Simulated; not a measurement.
DFT, PBE, plane waves, the program's default PAW files: Zn3P2 (from the phase in space group 137, mp-2071) (P16Zn24), 40 atoms. Basis and mesh were picked for this test and aren't claimed converged.

```json
{
 "cell": "8.04, 8.04, 11.32 Å; 90, 90, 90°",
 "task": "single point",
 "k mesh": "4×4×2",
 "hamiltonian.xc": "pbe",
 "kind_of_files": "paw",
 "scf.occupations.method": "fermi_dirac",
 "scf.occupations.width": "0.05 eV",
 "output.forces": "true",
 "binding of workers (--pin)": "off",
 "k-point pools (--kpoint-pools)": "1",
 "memory maximum (--max-ram)": "8GiB",
 "accuracy": "medium (default)",
 "basis.precision": "auto (default)",
 "basis.xc_grid": "2 (default)",
 "scf.eigensolver.kind": "auto (default)",
 "scf.mixing.algorithm": "auto (default)",
 "scf.mixing.preconditioner": "auto (default)",
 "scf.convergence.dr2_threshold": "7.31082e-07 (default)",
 "scf.lower_state_search": "light (default)",
 "k-points after symmetry": "12",
 "bands_at_the_start": "224",
 "electrons": "368",
 "plane waves at Γ": "14269",
 "cutoff (eV)": "420",
 "FFT grid": "54×54×80",
 "symmetry_operations": "16"
}
```

One run each. The counts of a restarted run leave out the earlier run.

All on 4 threads. Base settings, kept where nothing else is said: earlier_run = none (default) (scf.initial_density.chi_scale, scf.initial_density.normalization, checkpoint.read, checkpoint.density_extrapolation, kpoints.initial_grid not set). The settings tried:
- checkpoint.read = first.ck, earlier_run = first_atom_moved_ang=0.3 orbitals_saved=false
- checkpoint.read = first.ck, earlier_run = first_atom_moved_ang=0 orbitals_saved=true scf.convergence.dr2_threshold=0.001
- checkpoint.read = first.ck, earlier_run = first_atom_moved_ang=0 orbitals_saved=false scf.convergence.dr2_threshold=0.001
- checkpoint.read = first.ck, earlier_run = first_atom_moved_ang=0.03 orbitals_saved=true, checkpoint.density_extrapolation = none
- the base settings
- checkpoint.read = first.ck, earlier_run = first_atom_moved_ang=0.1 orbitals_saved=false, checkpoint.density_extrapolation = none
- checkpoint.read = first.ck, earlier_run = first_atom_moved_ang=0.03 orbitals_saved=false
- checkpoint.read = first.ck, earlier_run = first_atom_moved_ang=0.1 orbitals_saved=false, checkpoint.density_extrapolation = follow_atoms
- kpoints.initial_grid = auto
- scf.initial_density.chi_scale = 0, scf.initial_density.normalization = cell
- checkpoint.read = first.ck, earlier_run = first_atom_moved_ang=0 orbitals_saved=false kpoints.mp_grid.grid=2×2×1
- checkpoint.read = first.ck, earlier_run = first_atom_moved_ang=0 orbitals_saved=false hamiltonian.xc=lda
- scf.initial_density.chi_scale = 0.1
- checkpoint.read = first.ck, earlier_run = first_atom_moved_ang=0.1 orbitals_saved=false

Problem. Which settings need the fewest SCF iterations (all cycles of the run, searches included), which the most, and do any fail to converge?

Solution. Fewest SCF iterations (all cycles of the run, searches included), with those close behind: checkpoint.read = first.ck, earlier_run = first_atom_moved_ang=0 orbitals_saved=false scf.convergence.dr2_threshold=0.001 (4); checkpoint.read = first.ck, earlier_run = first_atom_moved_ang=0 orbitals_saved=true scf.convergence.dr2_threshold=0.001 (4); checkpoint.read = first.ck, earlier_run = first_atom_moved_ang=0.03 orbitals_saved=false (5); checkpoint.read = first.ck, earlier_run = first_atom_moved_ang=0.1 orbitals_saved=false (6); checkpoint.read = first.ck, earlier_run = first_atom_moved_ang=0.3 orbitals_saved=false (6); checkpoint.read = first.ck, earlier_run = first_atom_moved_ang=0.1 orbitals_saved=false, checkpoint.density_extrapolation = follow_atoms (6). Most among those that reach the base run's result: kpoints.initial_grid = auto (16). All converged.

| setting | SCF iterations (all cycles of the run, searches included) | applications of H to a band | end |
|---|---|---|---|
| checkpoint.read = first.ck, earlier_run = first_atom_moved_ang=0 orbitals_saved=false scf.convergence.dr2_threshold=0.001 | 4 | 44025 | converged |
| checkpoint.read = first.ck, earlier_run = first_atom_moved_ang=0 orbitals_saved=true scf.convergence.dr2_threshold=0.001 | 4 | 27462 | converged |
| checkpoint.read = first.ck, earlier_run = first_atom_moved_ang=0.03 orbitals_saved=false | 5 | 44486 | converged |
| checkpoint.read = first.ck, earlier_run = first_atom_moved_ang=0.1 orbitals_saved=false | 6 | 51611 | converged |
| checkpoint.read = first.ck, earlier_run = first_atom_moved_ang=0.3 orbitals_saved=false | 6 | 51254 | converged |
| checkpoint.read = first.ck, earlier_run = first_atom_moved_ang=0.1 orbitals_saved=false, checkpoint.density_extrapolation = follow_atoms | 6 | 51611 | converged |
| the base settings | 8 | 53225 | converged |
| checkpoint.read = first.ck, earlier_run = first_atom_moved_ang=0.03 orbitals_saved=true, checkpoint.density_extrapolation = none | 8 | 53094 | converged |
| checkpoint.read = first.ck, earlier_run = first_atom_moved_ang=0 orbitals_saved=false hamiltonian.xc=lda | 8 | 60318 | converged |
| checkpoint.read = first.ck, earlier_run = first_atom_moved_ang=0 orbitals_saved=false kpoints.mp_grid.grid=2×2×1 | 8 | 58514 | converged |
| checkpoint.read = first.ck, earlier_run = first_atom_moved_ang=0.1 orbitals_saved=false, checkpoint.density_extrapolation = none | 9 | 61932 | converged |
| scf.initial_density.chi_scale = 0.1 | 11 | 72555 | converged |
| scf.initial_density.chi_scale = 0, scf.initial_density.normalization = cell | 11 | 70253 | converged |
| kpoints.initial_grid = auto | 16 | 66815 | converged |

Keys are those of the program.
